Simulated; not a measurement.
Candidates (primitive cells; geometry: cell and atoms relaxed with PBEsol):
A. CaF2 (Fm-3m), a = b = c = 3.833 Å, α = β = γ = 60.00°
B. Li₂S (Fm-3m), a = 3.999 Å, b = 3.999 Å, c = 3.999 Å, α = 60.00°, β = 60.00°, γ = 60.00°
C. Na2S (Fm-3m), a = b = c = 4.5974 Å, α = β = γ = 60.00°
D. Rb2S (Fm-3m), a = 5.426 Å, b = 5.426 Å, c = 5.426 Å, α = 60.00°, β = 60.00°, γ = 60.00°

Q: Order them by hole conductivity mass (lowest first) at the level r2SCAN, rigid bands run with an electronic-structure code.

A: B (1.17 mₑ), A (2.1 mₑ), C (2.9 mₑ), D (4.3 mₑ)

Masses are for dilute carriers at 300 K, harmonic means over directions unless an axis is named. Spin-orbit coupling is left out.

Formula and space group known from diffraction (Crystallography Open Database), not checked to be the room-temperature form: Li2S (Fm-3m), Na2S (Fm-3m), Rb2S (Fm-3m).
